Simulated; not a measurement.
Take TaC in the rock salt structure (space group Fm-3m, No. 225; a = 4.4400 Å) as the base.

Levels (PAW, earlier PAW set): PBEsol (420 eV, scalar-relativistic without spin-orbit coupling); r2SCAN (500 eV, scalar-relativistic without spin-orbit coupling).

The geometry is relaxed with PBEsol.

| Item | Result |
|---|---|
| PBEsol pressure | 0.0 GPa |

### Question
How does going to r2SCAN change the pressure?

### Answer
The pressure goes from zero to 5.4 GPa.

Single points use the geometry relaxed with PBEsol. Their cutoffs differ, which shifts pressures a little. Stability against distortions was not tested. All final runs are without spin polarisation. An odd electron count without spin: TaC.
